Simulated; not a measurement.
PBE against PBEsol: FeS2, pressure −2 GPa

Start from FeS2 (space group Pnnm, No. 58; a = 4.439 Å, b = 5.409 Å, c = 3.390 Å; non-magnetic).

(Cell as relaxed with PBE.)

Levels (PAW): PBE (420 eV, without spin-orbit coupling); PBEsol (420 eV, no spin-orbit coupling).

Each level relaxes its own structure.

```tsv
base	PBE	PBEsol
volume per atom	13.57 Å³	12.98 Å³
band gap	0.88 eV	0.92 eV
```

The change: a negative pressure, −2 GPa.

```tsv
quantity	PBE	PBEsol
smallest direct gap	1.16 eV	(withheld)
band gap	0.85 eV	(withheld)
volume per atom	13.75 Å³	(withheld)
gap character	indirect, k = (3/8, 0, 0) in the run's primitive reciprocal basis → T	(withheld)
```

Predict the PBEsol column.


- smallest direct gap, PBEsol: 1.20 eV
- band gap, PBEsol: 0.89 eV
- volume per atom, PBEsol: 13.14 Å³
- gap character, PBEsol: indirect, k = (3/8, 0, 0) in the run's primitive reciprocal basis → T

PBE's smallest direct gap lies 0.04 eV below PBEsol's; PBE's band gap lies 0.04 eV below PBEsol's; PBE's volume per atom lies 0.615 Å³ above PBEsol's (4.7 %); the two agree on the gap character. Neither level is exact; PBEsol is the comparison here, not a measurement.

Load acts through the strain it causes; cell and atoms are relaxed under it. Stability against distortions was not tested. Seeded moments were not kept for the base. All final runs are without spin polarisation.
